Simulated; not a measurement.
Here is the system:

End structure of Cu on the 1x1 (111) surface of fcc Cu, one in a 1x1 cell, started at the site 'hollow Cu-Cu-Cu over Cu at depth 4.1 Å':

```yaml
crystal:
  lattice:
    - [2.56680, 0.00000, 0.00000]
    - [-1.28340, 2.22291, 0.00000]
    - [0.00000, 0.00000, 25.50000]
  atoms:
    - { symbol: Cu, position: [0.33333, 0.66667, 0.37817] }
    - { symbol: Cu, position: [0.66667, 0.33333, 0.45940] }
    - { symbol: Cu, position: [0.00000, 0.00000, 0.54091] }
    - { symbol: Cu, position: [0.33333, 0.66667, 0.62241] }
    - { symbol: Cu, position: [0.66667, 0.33333, 0.70380] }
```

Set-up: 5 atoms, 6.2 Å thick at the start under the adsorbate (thin: gaps and levels are the slab's own); mesh 12x12x1; 0.1 eV smearing; dipole correction on; 2 atoms held, the rest relaxed; start symmetry kept, larger cells not searched; no spin, no spin-orbit, no U, no dispersion correction. At the end it is bonded to 3 Cu. In PBE it is, or lies within 0.03 eV of, the lowest of the starts that converged.

A negative adsorption energy means that the adsorbate is more stable on the surface than in its reference.

Estimate the work function of the top face that PBE returns for this input.

4.77 eV

What is the computed adsorption energy against an atom of fcc Cu (PBE)?

0.031 eV

Give the change of the step from the bottom to the top vacuum level, against the clean slab at the level PBE.

0.002 eV

Estimate the change of the work function that PBE returns for this input.

-0.002 eV
